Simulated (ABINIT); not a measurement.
```xyz
2
Lattice="1.6013 -2.3099 0.0000 1.6013 2.3099 0.0000 0.0000 0.0000 4.4365" Properties=species:S:1:pos:R:3 pbc="T T T"
Nb     0.0000     0.0000     0.0500
Tc     1.6013     0.0000     2.2183
```

Method of the run: LDA (PW92), norm-conserving pseudopotentials (PseudoDojo nc-sr-04 LDA standard) (plane waves; ABINIT 10.0.3).

The set-up and first iterations of an ABINIT log for NbTc (Cmm2, 2 atoms in the cell):

```
 Symmetries : space group Cm m 2 (# 35); Bravais oC (1-face-center ortho.)

 -outvars: echo values of preprocessed input variables --------
            acell      5.3113485110E+00  5.3113485110E+00  8.3838493570E+00 Bohr
             ecut      4.40000000E+01 Hartree
           enunit           2
              ixc       -1012
         kptrlatt       10    0    0      0   10    0      0    0    7
          kptrlen      5.31134851E+01
            natom           2
            nband          19
            ngfft          32      32      54
             nkpt         124
            nstep          80
             nsym           4
           ntypat           2
           occopt           3
            rprim      5.6972767460E-01 -8.2183354570E-01  0.0000000000E+00
                       5.6972767460E-01  8.2183354570E-01  0.0000000000E+00
                       0.0000000000E+00  0.0000000000E+00  1.0000000000E+00
          spgroup          35
           tolvrs      1.00000000E-12
           tsmear      3.67493200E-02 Hartree
            typat      1  2
             xred      0.0000000000E+00  0.0000000000E+00  1.1269999991E-02
                       5.0000000000E-01  5.0000000000E-01  5.0000000000E-01
            znucl       41.00000   43.00000

== DATASET  1 ==================================================================

 Real(R)+Recip(G) space primitive vectors, cartesian coordinates (Bohr,Bohr^-1):
 R(1)=  3.0260222 -4.3650444  0.0000000  G(1)=  0.1652334 -0.1145464  0.0000000
 R(2)=  3.0260222  4.3650444  0.0000000  G(2)=  0.1652334  0.1145464  0.0000000
 R(3)=  0.0000000  0.0000000  8.3838494  G(3)=  0.0000000  0.0000000  0.1192770
 Unit cell volume ucvol=  2.2147986E+02 bohr^3
 Angles (23,13,12)=  9.00000000E+01  9.00000000E+01  1.10537524E+02 degrees

 getcut: wavevector=  0.0000  0.0000  0.0000  ngfft=  32  32  54
         ecut(hartree)=     44.000   => boxcut(ratio)=   2.01836

12 -1012 2 -1 1640                            pspcod,pspxc,lmax,lloc,mmax
     nproj     2     2     2

12 -1012 2 -1 1456                            pspcod,pspxc,lmax,lloc,mmax
     nproj     2     2     2

   8.77739279E+02                                ecore*ucvol(ha*bohr**3)

_setup2: Arith. and geom. avg. npw (full set) are    3087.433    3087.414
--- !BeginCycle
solver: {iscf: 7, nstep: 80, nline: 4, wfoptalg: 0, }
tolerances: {tolvrs: 1.00E-12, }
...

     iter   Etot(hartree)      deltaE(h)  residm     vres2
 ETOT  1  -147.06555656214    -1.471E+02 2.296E-01 2.740E+03
 ETOT  2  -144.96253655687     2.103E+00 1.222E-01 2.404E+04
 ETOT  3  -147.37086002117    -2.408E+00 1.157E-01 2.080E+02
 ETOT  4  -147.39696552635    -2.611E-02 6.271E-02 5.818E+00
 ETOT  5  -147.39776826108    -8.027E-04 3.824E-03 3.359E-01
```

How does the run end?

The run ended unconverged after 80 iterations. It gives no final result for the task that was set. The log goes on:

```
   [... 71 lines left out ...]
 ETOT 77  -147.39789522847    -1.136E-09 1.617E-06 4.204E-10
 ETOT 78  -147.39789522949    -1.023E-09 1.287E-06 4.113E-10
 ETOT 79  -147.39789523041    -9.128E-10 1.296E-06 6.182E-10
 ETOT 80  -147.39789523122    -8.176E-10 1.032E-06 3.119E-10

 Cartesian components of stress tensor (hartree/bohr^3)
  sigma(1 1)= -2.41628040E-04  sigma(3 2)=  0.00000000E+00
  sigma(2 2)= -9.10806125E-05  sigma(3 1)=  0.00000000E+00
  sigma(3 3)= -2.45632632E-04  sigma(2 1)=  0.00000000E+00
 scprqt:  WARNING -
  nstep=   80 was not enough SCF cycles to converge;
  potential residual=  3.119E-10 exceeds tolvrs=  1.000E-12

 ----iterations are completed or convergence reached----

 reduced coordinates (array xred) for    2 atoms
       0.000000000000      0.000000000000      0.011269999991
       0.500000000000      0.500000000000      0.500000000000
 cartesian forces (eV/Angstrom) at end:
    1      0.00000000000000    -0.00000000000000    -0.45350608434645
    2     -0.00000000000000    -0.00000000000000     0.45350608434645
 frms,max,avg= 2.6183186E-01 4.5350608E-01   0.000E+00  0.000E+00  1.541E-07 e/A
 length scales=  5.311348511001  5.311348511001  8.383849357045 bohr
              =  2.810644578900  2.810644578900  4.436542000000 angstroms
 Fermi (or HOMO) energy (hartree) =   0.58749   Average Vxc (hartree)=  -0.50093
 Eigenvalues (hartree) for nkpt= 124  k points:
 prteigrs : prtvol=0 or 1, do not print more k-points.

   [... lines left out ...]
 Fermi (or HOMO) energy (eV) =  15.98645   Average Vxc (eV)= -13.63089
   [... lines left out ...]
internal            : -1.47146272554709E+02
'-kT*entropy'       : -2.51622676516038E-01
total_energy        : -1.47397895231225E+02
total_energy_eV     : -4.01090070729292E+03
band_energy         : -8.74507827202188E+00
...

-Cartesian components of stress tensor (GPa)         [Pressure=  5.6718E+00 GPa]
- sigma(1 1)= -7.10894118E+00  sigma(3 2)=  0.00000000E+00
- sigma(2 2)= -2.67968368E+00  sigma(3 1)=  0.00000000E+00
- sigma(3 3)= -7.22676033E+00  sigma(2 1)=  0.00000000E+00

 Calculation completed.
```

The starting cell comes from a database of computed structures (which also holds hypothetical and non-ambient phases and stackings), without a prior relaxation at this level. Its lattice was rescaled by up to half a per cent. One atom was moved a little off its site on purpose.

The run was DFT, LDA (PW92), plane waves, norm-conserving pseudopotentials (PseudoDojo nc-sr-04 LDA standard). Main settings of its input:

```
setting                                value
----------  --------------------------------
pseudos                     [Nb.upf, Tc.upf]
ecut                                   44 Ha
occopt                                     3
tsmear                          0.0367493 Ha
ngkpt                                10 10 7
nshiftk                                    1
shiftk                                 0 0 0
potentials  PseudoDojo nc-sr-04 LDA standard
nband                                     19
kptopt                                     1
nstep                                     80
tolvrs                                 1e-12
```
